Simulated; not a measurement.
Take AlAs in the zinc blende structure (space group F-43m, No. 216; a = 5.674 Å) as the base.

Levels (PAW, earlier PAW set): PBEsol (420 eV, no spin-orbit coupling); r2SCAN (500 eV, without spin-orbit coupling).

Its gap is 1.34 eV with PBEsol and 1.81 eV with r2SCAN.

Modification: every lattice vector is shortened by 1.79 %; the atoms relax in the strained cell.

With PBEsol the gap becomes 1.25 eV.

Q: If the r2SCAN correction stayed the same, what would the r2SCAN gap be, and what does the r2SCAN run give?

A: A rigid correction of +0.47 eV gives 1.72 eV. The r2SCAN run gives 1.73 eV, so the two effects roughly add.

Single points use the geometry relaxed with PBEsol. No phonon test of stability was made.
